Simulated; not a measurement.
## Habitual settings against a tight run: Ag₂O (Pn-3m, 6 atoms in the cell)

Self-consistent single point.

```yaml
crystal:
  lattice:
    - [4.85002, 0.00000, 0.00000]
    - [0.00000, 4.85002, 0.00000]
    - [0.00000, 0.00000, 4.85002]
  atoms:
    - { symbol: Ag, position: [0.25000, 0.25000, 0.75000] }
    - { symbol: Ag, position: [0.25000, 0.75000, 0.25000] }
    - { symbol: Ag, position: [0.75000, 0.75000, 0.75000] }
    - { symbol: Ag, position: [0.75000, 0.25000, 0.25000] }
    - { symbol: O, position: [0.00000, 0.00000, 0.00000] }
    - { symbol: O, position: [0.50000, 0.50000, 0.50000] }
```

Method of the run: PBE (plane waves, PAW).

Base settings: basis.ecutwfc = 420 eV; kpoints.mp_grid.grid = 7 7 7; hamiltonian.xc = pbe; hamiltonian.pseudopotentials = {kind: paw} (the program's default PAW files); scf.occupations.method = gaussian; scf.occupations.width = 0.136 eV.

Tight run (finer mesh or higher cutoff; not a proven limit): basis.ecutwfc: 420 eV → 590 eV; kpoints.mp_grid.grid: 7 7 7 → 10 10 10; scf.convergence.dr2_threshold: default (1e-07 eV) → 1e-09 eV. It gave Fermi level (on the code's own zero) 9.54 eV; pressure -1.54 GPa.

Quick runs, as changes from the base:
- A: the base itself
- B: basis.ecutwfc: 420 eV → 250 eV; kpoints.mp_grid.grid: 7 7 7 → 3 3 3; scf.occupations.width: 0.136 eV → 0.5 eV
- C: basis.ecutwfc: 420 eV → 210 eV; kpoints.mp_grid.grid: 7 7 7 → 4 4 4; kpoints.mp_grid.shift: default → 0.5 0.5 0.5
- D: basis.ecutwfc: 420 eV → 295 eV; kpoints.mp_grid.grid: 7 7 7 → 4 4 4; kpoints.mp_grid.shift: default → 0.5 0.5 0.5
- E: basis.ecutwfc: 420 eV → 210 eV; kpoints.mp_grid.grid: 7 7 7 → 8 8 8; scf.occupations.method: gaussian → fermi_dirac; scf.occupations.width: 0.136 eV → 0.2 eV
- F: basis.ecutwfc: 420 eV → 210 eV; kpoints.mp_grid.grid: 7 7 7 → 2 2 2; kpoints.mp_grid.shift: default → 0.5 0.5 0.5

Energies are extrapolated to zero smearing width, which holds to low order in the width alone.

The count of work is k-points × plane waves × bands × iterations; it is no time. 

Pressures in the table are the program's without its Pulay estimate, at a fixed set of plane waves; the tight run's value above holds the estimate.

The starting cell comes from a database of computed structures (which also holds hypothetical and non-ambient phases and stackings), without a prior relaxation at this level. Its lattice was rescaled by a random factor within 2.5 % of one. The run gives no clean gap (levels at the Fermi energy touch, overlap or are partly filled at this smearing), which alone does not show that the compound is a metal.

```tsv
run	energy less tight (meV/atom)	pressure less tight (GPa)	count of work / tight
A	3.8	-0.27	0.16
B	1508.8	-77.76	0.018
C	5996.0	-252.36	0.013
D	279.6	-17.56	0.023
E	6121.1	-256.41	0.13
F	6248.5	-262.85	0.0032
```

Among the runs at the tight run's level, the energy misses run from 3.8 to 6248.5 meV/atom.

Keys are those of the program.
